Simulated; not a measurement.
Consider Te (space group P3_121, No. 152; a = 4.521 Å, c = 5.954 Å; made of chains). Axes: x lies along a and z along c of the hexagonal cell.

The values are results of an electronic-structure code, PBE, PAW, cutoff 420 eV, scalar-relativistic without spin-orbit coupling, not measurements.

The change: a pure shear with ε_yz = ε_zy = 0.0237; the atoms relax in the strained cell.

Task: Predict the stress tensor and what it implies for the stiffness.

Result: Stress of the strained cell less that of the base (GPa, compression positive):
```
  -0.40    0.00    0.00
   0.00    0.74   -1.50
   0.00   -1.50    0.20
```

Then −Δσ/γ with γ = 2ε = 0.0474 gives secant stiffness values (nonlinear terms included at this strain): C44 ≈ 32 GPa.

As a check, the harmonic strain energy −½ V₀ Δσ:ε is 7.8 meV/atom; the computed energy rise is 7.6 meV/atom.

No phonon test of stability was made. No dispersion term is included, though the crystal is made of layers, chains or molecules, so its spacings can come out too wide.
